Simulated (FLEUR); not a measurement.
## FLEUR run on CdTe (R3m, 2 atoms in the cell): self-consistent single point

Computed with FLEUR with PBE, all-electron FLAPW (FLEUR), scalar-relativistic valence.

Input as run:

Input of the input generator:

```
scf CdTe
&input film=f /
0.0000000000 6.1410807817 6.1410807817
6.1410807817 0.0000000000 6.1410807817
6.1410807817 6.1410807817 -0.0000000000
1.0
1.0 1.0 1.0

2
48 0.0044420000 0.0044420000 0.0044420000
52 0.2500000000 0.2500000000 0.2500000000

&comp jspins=1 /
&kpt div1=3 div2=3 div3=3 /
&end /
```

```xml
<?xml version="1.0" encoding="UTF-8" standalone="no"?>
<fleurInput fleurInputVersion="0.39">
   <comment>
      scf CdTe                                                                                            
   </comment>
   <calculationSetup>
      <cutoffs Kmax="4.5" Gmax="22.5" GmaxXC="22.5" numbands="0"/>
      <scfLoop itmax="100" minDistance="0.00001" maxIterBroyd="15" imix="Anderson" alpha="0.05" precondParam="0.0" spinf="2.0"/>
      <coreElectrons ctail="T" frcor="F" kcrel="0" coretail_lmax="0"/>
      <xcFunctional name="pbe" relativisticCorrections="F"/>
      <magnetism jspins="1"/>
      <soc l_soc="F" theta="0.0" phi="0.0" spav="F"/>
      <expertModes spex="0" secvar="F"/>
      <geometryOptimization l_f="T" forcealpha="1.0" forcemix="BFGS" epsdisp="0.00001" epsforce="0.00001"/>
      <ldaU l_linMix="F" mixParam="0.05" spinf="1.0"/>
   </calculationSetup>
   <cell>
      <bzIntegration valenceElectrons="42.0" mode="hist" fermiSmearingEnergy="0.00183747">
         <kPointListSelection listName="default-1"/>
         <!-- k-points included here -->
         <xi:include xmlns:xi="http://www.w3.org/2001/XInclude" href="kpts.xml"> </xi:include>
      </bzIntegration>
      <!-- symmetry operations included here -->
      <xi:include xmlns:xi="http://www.w3.org/2001/XInclude" href="sym.xml"> </xi:include>
      <bulkLattice scale="1.0">
         <bravaisMatrix>
            <row-1>    0.0000000000000000     6.1410807817000004     6.1410807817000004</row-1>
            <row-2>    6.1410807817000004     0.0000000000000000     6.1410807817000004</row-2>
            <row-3>    6.1410807817000004     6.1410807817000004     0.0000000000000000</row-3>
         </bravaisMatrix>
      </bulkLattice>
   </cell>
   <atomSpecies>
      <species name="Cadmium (Cd)" element="Cd" atomicNumber="48">
         <mtSphere radius="2.54" gridPoints="843" logIncrement="0.015"/>
         <atomicCutoffs lmax="10" lnonsphr="8"/>
         <electronConfig flipSpins="F">
            <coreConfig>(1s1/2) (2s1/2) (2p1/2) (2p3/2) (3s1/2) (3p1/2) (3p3/2) (3d3/2) (3d5/2)</coreConfig>
            <valenceConfig>(4s1/2) (4p1/2) (4p3/2) (5s1/2) (4d3/2) (4d5/2)</valenceConfig>
         </electronConfig>
         <energyParameters s="5" p="5" d="4" f="4"/>
         <lo type="SCLO" l="0" n="4" eDeriv="0"/>
         <lo type="SCLO" l="1" n="4" eDeriv="0"/>
         <lo type="SCLO" l="1" n="4" eDeriv="1"/>
         <lo type="SCLO" l="2" n="4" eDeriv="2"/>
         <lo type="SCLO" l="3" n="4" eDeriv="2"/>
      </species>
      <species name="Tellurium (Te)" element="Te" atomicNumber="52">
         <mtSphere radius="2.29" gridPoints="757" logIncrement="0.017"/>
         <atomicCutoffs lmax="9" lnonsphr="7"/>
         <electronConfig flipSpins="F">
            <coreConfig>(1s1/2) (2s1/2) (2p1/2) (2p3/2) (3s1/2) (3p1/2) (3p3/2) (4s1/2) (3d3/2) (3d5/2)</coreConfig>
            <valenceConfig>(4p1/2) (4p3/2) (5s1/2) (4d3/2) (4d5/2) (5p1/2) (5p3/2)</valenceConfig>
            <stateOccupation state="(5p1/2)" spinUp="0.6666666666667" spinDown="0.6666666666667"/>
            <stateOccupation state="(5p3/2)" spinUp="1.3333333333333" spinDown="1.3333333333333"/>
         </electronConfig>
         <energyParameters s="5" p="5" d="5" f="4"/>
         <lo type="SCLO" l="1" n="4" eDeriv="0"/>
         <lo type="SCLO" l="1" n="4" eDeriv="1"/>
         <lo type="SCLO" l="2" n="4" eDeriv="0"/>
         <lo type="SCLO" l="2" n="4" eDeriv="1"/>
         <lo type="SCLO" l="0" n="5" eDeriv="2"/>
         <lo type="SCLO" l="3" n="4" eDeriv="2"/>
      </species>
   </atomSpecies>
   <atomGroups>
      <atomGroup species="Cadmium (Cd)">
         <relPos label="                   1">.0044420000 .0044420000 .0044420000</relPos>
         <force calculate="T" relaxXYZ="TTT"/>
      </atomGroup>
      <atomGroup species="Tellurium (Te)">
         <relPos label="                   2">1.000/4.000 1.000/4.000 1.000/4.000</relPos>
         <force calculate="T" relaxXYZ="TTT"/>
      </atomGroup>
   </atomGroups>
   <output dos="F" band="F" slice="F">
      <checks vchk="F" cdinf="F"/>
      <bandDOS minEnergy="-.5*Htr" maxEnergy="0.5*Htr" sigma="0.015" storeEVData="T"/>
      <vacuumDOS vacdos="F" integ="F" star="F" nstars="0" locx1="0.0" locy1="0.0" locx2="0.0" locy2="0.0" nstm="0" tworkf="0.0"/>
      <unfoldingBand unfoldBand="F" supercellX="1" supercellY="1" supercellZ="1"/>
      <plotting iplot="0" polar="F">
         <plot TwoD="T" vec1="  1.0  0.0  0.0" vec2="  0.0  1.0  0.0" vec3="  0.0  0.0  1.0" zero="  0.0  0.0  0.0" file="plot"/>
      </plotting>
      <chargeDensitySlicing numkpt="0" minEigenval="0.0" maxEigenval="0.0" nnne="0" pallst="F"/>
      <specialOutput eonly="F"/>
      <magneticCircularDichroism mcd="F" energyLo="-10.0" energyUp="0.0"/>
   </output>
  <!-- We include the file relax.xml here to enable relaxations (see documentation) -->
  <xi:include xmlns:xi="http://www.w3.org/2001/XInclude" href="relax.xml"> <xi:fallback/> </xi:include>
</fleurInput>
```

Log, with long lists cut:

```
      Welcome to FLEUR        (www.flapw.de)
      MaX-Release 8.1          (www.max-centre.eu)

 ========== k-point set info ==========
 Selected k-point list: default-1
 k-point list type: mesh
 3 x 3 x 3
 Number of k points: 6

 ------------Calculation Setup---------------------------
           1           2           3           6
 Number of basis functions:          809
 Iteration:     1   Distance:       5.60412350 me/bohr^3
 Iteration:     2   Distance:       5.17229090 me/bohr^3
 Iteration:     3   Distance:       3.13866673 me/bohr^3
 Iteration:     4   Distance:       1.00039434 me/bohr^3
 Iteration:     5   Distance:       0.73147497 me/bohr^3
 Iteration:     6   Distance:       0.18160503 me/bohr^3
   [... 6 lines left out ...]
 Iteration:    13   Distance:       0.00023449 me/bohr^3
 Iteration:    14   Distance:       0.00003775 me/bohr^3
 Iteration:    15   Distance:       0.00002048 me/bohr^3
 Iteration:    16   Distance:       0.00001888 me/bohr^3
 Iteration:    17   Distance:       0.00000799 me/bohr^3
 Reset of history

 Run finished successfully
 Stop message:
   Structural relaxation: new displacements generated

[file out, last iteration]
             iter=     18
          p o t e n t i a l   g e n e r a t o r
[...]
          integral of pseudo charge density inside the slab=        0.000000   0.000000
     coulomb potential in the interstitial region:
          density-coulomb potential integrals
          total density-coulomb potenti   -20112.3643308049
          density-effective potential integrals for spin  1
          total density-effective poten   -2.0544264014E+04
          charge density-energy density integrals
          total charge density-energy d   -3.3095365581E+02
 Updated energy parameters for spin:           1
  Atom    1 5s branch from -3.59 to  1.14 htr. ; e_l =  0.0380
  Atom    1 5p branch from -2.15 to  1.79 htr. ; e_l =  0.2013
  Atom    1 4d branch from-14.15 to -0.04 htr. ; e_l = -0.1235
  Atom    1 4f branch from -9.99 to  2.04 htr. ; e_l =  0.5189
  Atom    1 4s branch from-26.65 to -3.59 htr. ; e_l(l -3.5892
  Atom    1 4p branch from-21.77 to -2.15 htr. ; e_l(l -2.1641
  Atom    1 4p branch from-21.77 to -2.15 htr. ; e_l(l -2.1641
  Atom    1 4d branch from-14.15 to -0.04 htr. ; e_l(l -0.1319
  Atom    1 4f branch from -9.99 to  2.04 htr. ; e_l(l  0.5189
  Atom    2 5s branch from -5.66 to  0.76 htr. ; e_l = -0.2838
  Atom    2 5p branch from -3.82 to  1.54 htr. ; e_l = -0.0405
  Atom    2 5d branch from -1.11 to  2.91 htr. ; e_l =  0.1650
  Atom    2 4f branch from -9.99 to  1.69 htr. ; e_l =  0.3178
  Atom    2 4p branch from-29.13 to -3.82 htr. ; e_l(l -3.8347
  Atom    2 4p branch from-29.13 to -3.82 htr. ; e_l(l -3.8347
  Atom    2 4d branch from-20.18 to -1.11 htr. ; e_l(l -1.1508
  Atom    2 4d branch from-20.18 to -1.11 htr. ; e_l(l -1.1508
  Atom    2 5s branch from -5.66 to  0.76 htr. ; e_l(l -0.2838
  Atom    2 4f branch from -9.99 to  1.69 htr. ; e_l(l  0.3178
[...]
 fermi energy and band-weighting factors:
at   0.33333   0.33333   0.33333   k-weight:    0.074074
   33 eigenvalues :
   -3.823363   -3.823061   -3.823061   -3.589181   -2.157971   -2.157970   -2.157970   -1.153452
   -1.153170   -1.153170   -1.152834   -1.152834   -0.230649   -0.137577   -0.137577   -0.130941
   -0.130941   -0.127278    0.032518    0.144298    0.144298    0.238363    0.358647    0.358647
    0.396303    0.462663    0.491638    0.491638    0.613672    0.669763    0.669763    0.699451
    0.708032
   [... 2 blocks of this kind left out ...]

[...]
FERMIE:
          first approx. to ef    (T=0)  :   0.167571 htr   (energy of the highest occ. eigenvalue)
          number of occ. states  (T=0)  :        126
          first approx. to seigv (T=0)  : -55.834902 htr
          sum of weights of occ. states :  21.000000
          sum of semicore charge        :   0.000000 e
FERHIS:  Fermi-Energy by histogram:
          bandgap                     :   0.025240 htr
          charge neutrality (T=0)     :   0.000000    (zero if the highest occ. eigenvalue is "entirely" occupied)
     EF_NEWTON:  Adjust Fermi-Energy by Newton-Method.
               Number of iterations needed  :   3
               The error in the weight is   : -0.94518E-10
               The error in ef is           :  0.15969E-08 htr
     -->  new fermi energy            :   0.180828 htr
          valence charge              :  42.000000 e
          actual charge blw ef-8kt    :  41.851852 e
          actual charge blw ef+8kt    :  42.000000 e
          number of occ. states       :       127
          sum of the valence weights  :   21.000000
          entropy         :   0.001713 *kb htr/K =   0.00000 htr/K
          sum of val. single particle energies:       -55.8348994788 htr
 Direct bandgap for spin            1 :    2.5239831273089708E-002  Htr
 at k-point            6  with k-vector    0.0000000000000000        0.0000000000000000        0.0000000000000000
          valence density: spin= 1
[...]
     l-like charge
     atom     s        p        d        f        total
 -->  1    2.49891  6.36881  9.62754  0.01526   18.51424
 -->  2    1.23540  7.85954  9.94297  0.00481   19.04384
          total charge for spin  1=   42.000000
          interst. charge =       4.441912
          mt charge=             18.514245   19.043843
          total charge  =   42.000000
          z= 48.     r(1)=  0.831179E-05     dx= 0.015000     m.t.index= 843
               n    l     j    energy       weight
               1.   0.   0.5 -973.9212      2.0000
               2.   0.   0.5 -144.2962      2.0000
               2.   1.   0.5 -134.3079      2.0000
   [... 6 lines left out ...]
          atom type    1  (spin 1)
          kinetic energy=  0.564399995828E+04     sum of the eigenvalues= -0.333964670669E+04
          0.00000000  electrons lost from core.
          z= 52.     r(1)=  0.600182E-05     dx= 0.017000     m.t.index= 757
               n    l     j    energy       weight
               1.   0.   0.5-1161.1817      2.0000
               2.   0.   0.5 -177.6982      2.0000
               2.   1.   0.5 -166.4619      2.0000
   [... 7 lines left out ...]
          atom type    2  (spin 1)
          kinetic energy=  0.689068270253E+04     sum of the eigenvalues= -0.409464926407E+04
          0.00012737  electrons lost from core.
          total charge for spin  1=  100.000000
          interst. charge =       4.442039
          mt charge=             46.514245   49.043716
          total charge  =  100.000000
          zc=   100.000000     qfix=    1.000000
     t o t a l  e n e r g y
          sum of eigenvalues =             -7490.1308702321
          density-coulomb potential int   -20112.3643308049
          density-effective potential i   -20544.2640137482
          charge density-ex.-corr.energ     -330.9536558108
          el.-nucl. inter. diff. m.t.       6777.4550050652
          Madelung term for atom type:       -17.9519546585
          el.-nucl. inter. diff. m.t.       8230.1355888684
          Madelung term for atom type:       -34.3433807743
 ---->    total energy=                   -12392.8886070635 htr
 ---->    (input%tkb*entropy) TS=              0.0000031483 htr
 ---->    free energy=                    -12392.8886102118 htr
      extrapolation for T->0
 ---->    total electron energy=          -12392.8886086376 htr
 ***** TOTAL FORCES ON ATOMS *****
 TOTAL FORCE FOR ATOM TYPE=  1  X=  0.055   Y=  0.055   Z=  0.055
                       FX_TOT=-0.002807 FY_TOT=-0.002807 FZ_TOT=-0.002807
 TOTAL FORCE FOR ATOM TYPE=  2  X=  3.071   Y=  3.071   Z=  3.071
                       FX_TOT= 0.002780 FY_TOT= 0.002780 FZ_TOT= 0.002780
```

The run converged in 17 iterations. FLEUR gives forces in its relaxation mode, with a further iteration, so its stop message speaks of a relaxation.

The starting cell has typed, rounded lattice constants, without a prior relaxation at this level. Its lattice was rescaled by up to half a per cent. One atom was moved a little off its site on purpose. Spin-orbit coupling is off. Values depend on the basis (sphere radii, cutoffs, local orbitals), which need not be converged.

Cost on one core of a shared machine: roughly 70 s.
